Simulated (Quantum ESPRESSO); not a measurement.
Worked example: self-consistent single point of MoS2 (P-3m1, the undistorted octahedral 1T polytype, held by symmetry and unstable to a distortion that clusters the Mo atoms, not the stable 2H one; 3 atoms in the cell) in Quantum ESPRESSO.

Method of the run: LDA (PZ), GBRV 1.5 ultrasoft (LDA) pseudopotentials (plane waves; Quantum ESPRESSO).

The change in words: lattice scaled by 0.98. Reference geometry:
```yaml
crystal:
  lattice:
    - [3.22746, 0.00000, 0.00000]
    - [-1.61373, 2.79506, 0.00000]
    - [0.00000, 0.00000, 6.31247]
  atoms:
    - { symbol: Mo, position: [0.00000, 0.00000, 0.50000] }
    - { symbol: S, position: [0.33333, 0.66667, 0.25532] }
    - { symbol: S, position: [0.66667, 0.33333, 0.74468] }
```

Reference input (self-consistent single point, DFT, LDA (PZ), plane waves, GBRV 1.5 ultrasoft (LDA) pseudopotentials): ecutwfc = 40 Ry; ecutrho = 320 Ry; occupations = smearing; smearing = gauss; degauss = 0.0073499 Ry; potentials = {Mo: mo_lda_v1.uspp.F.UPF, S: s_lda_v1.4.uspp.F.UPF}; K_POINTS = automatic 15 15 7 0 0 0; conv_thr = 1e-09 Ry; mixing_beta = 0.7. This run's input differs from it in these lines:

```diff
@@ -25,5 +25,5 @@
 CELL_PARAMETERS bohr
-   6.0990150966     0.0000000000     0.0000000000
-  -3.0495075483     5.2819020118     0.0000000000
-   0.0000000000     0.0000000000    11.9288394699
+   5.9770352455     0.0000000000     0.0000000000
+  -2.9885176228     5.1762643620     0.0000000000
+   0.0000000000     0.0000000000    11.6902634364
 ATOMIC_POSITIONS crystal
```

Output, abridged:

```
     Self-consistent Calculation

     iteration #  1     ecut=    40.00 Ry     beta= 0.70

     Threshold (ethr) on eigenvalues was too large:
     Diagonalizing with lowered threshold

     negative rho (up, down):  2.031E-05 0.000E+00

     total energy              =    -187.79644767 Ry
     estimated scf accuracy    <       0.09729187 Ry

     iteration #  2     ecut=    40.00 Ry     beta= 0.70

     negative rho (up, down):  5.167E-05 0.000E+00

     total energy              =    -187.77603556 Ry
     estimated scf accuracy    <       0.21461272 Ry

     iteration #  3     ecut=    40.00 Ry     beta= 0.70

     negative rho (up, down):  3.101E-05 0.000E+00

     total energy              =    -187.81574741 Ry
     estimated scf accuracy    <       0.11292950 Ry

   [... 6 blocks of this kind left out ...]

     iteration # 10     ecut=    40.00 Ry     beta= 0.70

     negative rho (up, down):  3.779E-05 0.000E+00

     total energy              =    -187.83127862 Ry
     estimated scf accuracy    <          1.3E-09 Ry

     iteration # 11     ecut=    40.00 Ry     beta= 0.70

     negative rho (up, down):  3.779E-05 0.000E+00
     End of self-consistent calculation

     Number of k-points >= 100: set verbosity='high' to print the bands.

     the Fermi energy is    10.9623 ev

!    total energy              =    -187.83127862 Ry
     estimated scf accuracy    <          9.4E-12 Ry
     smearing contrib. (-TS)   =      -0.00046846 Ry
     internal energy E=F+TS    =    -187.83081017 Ry

     convergence has been achieved in  11 iterations

     negative rho (up, down):  3.779E-05 0.000E+00

     Forces acting on atoms (cartesian axes, Ry/au):

     atom    1 type  1   force =     0.00000000   -0.00000000    0.00000000
     atom    2 type  2   force =    -0.00000000   -0.00000000   -0.03341724
     atom    3 type  2   force =     0.00000000   -0.00000000    0.03341724

     Total force =     0.047259     Total SCF correction =     0.000002

     negative rho (up, down):  3.779E-05 0.000E+00
          total   stress  (Ry/bohr**3)                   (kbar)     P=       25.34
   0.00007551   0.00000000   0.00000000           11.11        0.00        0.00
   0.00000000   0.00007551  -0.00000000            0.00       11.11       -0.00
  -0.00000000  -0.00000000   0.00036582           -0.00       -0.00       53.81

   JOB DONE.
```

The run converged in 11 iterations. Against the reference run the free energy drops by 13.1 meV/atom, the pressure goes from -5.97 to 2.53 GPa and the largest force goes from 0.177 to 0.859 eV/Å.

The starting cell comes from a database of computed structures (which also holds hypothetical and non-ambient phases and stackings), without a prior relaxation at this level. For this run, on top of that: lattice scaled by 0.98. Spin polarisation is off.

Cost on one core of a shared machine: roughly 90 s.
